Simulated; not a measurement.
Band structure of LiBeSb (P6_3mc, 6 atoms in the cell).

```
CELL_PARAMETERS angstrom
      4.17243     0.00000     0.00000
     -2.08622     3.61343     0.00000
      0.00000     0.00000     6.78079
ATOMIC_POSITIONS crystal
  Li 0.00000 0.00000 0.65260
  Li 0.00000 0.00000 0.15260
  Be 0.66667 0.33333 0.50723
  Be 0.33333 0.66667 0.00723
  Sb 0.66667 0.33333 0.89018
  Sb 0.33333 0.66667 0.39018
```

Level of theory: LDA (PW92), PAW files made with PBE (plane waves).

Settings: basis.ecutwfc = 30.9 Ry; kpoints.mp_grid.grid = 9 9 5; hamiltonian.xc = lda; hamiltonian.pseudopotentials = {kind: paw} (the program's default PAW files); scf.occupations.method = fermi_dirac; scf.occupations.width = 0.0037 Ry; kpoints.band_path.npoints = 8.

The starting cell comes from a database of computed structures (which also holds hypothetical and non-ambient phases and stackings), without a prior relaxation at this level. Spin-orbit coupling is off.

Q: Predict the gap along the standard path and the places of the band edges.

A: The gap along the path is 0.95 eV, from Γ to M; the smallest direct gap on it is 1.31 eV.

Levels in eV from the top of the valence band on the path, bands 17 to 24:
```json
[
 {"point": "Γ", "17": "-1.37", "18": "-0.09", "19": "-0.09", "20": "0.00", "21": "1.31", "22": "1.31", "23": "1.52", "24": "2.29"},
 {"point": "M", "17": "-4.31", "18": "-3.23", "19": "-2.49", "20": "-1.37", "21": "0.95", "22": "1.78", "23": "2.28", "24": "3.42"},
 {"point": "K", "17": "-4.62", "18": "-3.66", "19": "-3.39", "20": "-3.39", "21": "1.28", "22": "4.14", "23": "4.14", "24": "5.13"},
 {"point": "A", "17": "-0.83", "18": "-0.83", "19": "-0.83", "20": "-0.83", "21": "2.06", "22": "2.06", "23": "2.09", "24": "2.09"},
 {"point": "L", "17": "-2.53", "18": "-2.53", "19": "-2.24", "20": "-2.24", "21": "1.38", "22": "1.38", "23": "1.68", "24": "1.68"},
 {"point": "H", "17": "-4.36", "18": "-4.36", "19": "-1.64", "20": "-1.64", "21": "1.50", "22": "1.50", "23": "3.19", "24": "3.19"}
]
```

Keys are those of the program.
